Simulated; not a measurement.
Functionals compared on SiH2 on the (100) surface of silicon (p(2x2) alternately buckled dimers; a constructed slab, bottom: dihydride, held), one in a cell of 60 Å², started at the site 'over Si at depth 1.5 Å', in the program (plane waves, PAW). The structure was relaxed with PBE; the other rows are single points on it, each with its references at the same level. Cutoff 420 eV.

Model: 43-atom slab, 10.6 Å thick at the start with caps and adatoms under the adsorbate (thin: gaps and levels are the slab's own), 3x3x1 mesh, Fermi-Dirac 0.01 eV, dipole correction, 20 atoms held, the rest relaxed; no symmetry held; no spin, no spin-orbit, no U, no dispersion correction. At the end it is bonded to 2 Si. In PBE it is, or lies within 0.03 eV of, the lowest of the starts that converged. These notes are the PBE run's. Adsorption energies are against SiH4(g) − H2(g). A negative adsorption energy means that the adsorbate is more stable on the surface than in its reference.

```csv
functional,adsorption energy (eV),rough cost of the single point
PBE,-0.61,–
RPBE,___,very roughly 2.5 core-minutes
```

### Question
What belongs in the gaps?

### Answer

- RPBE, adsorption energy (eV): -0.48

The program is a quantum-chemistry and plane-wave code.
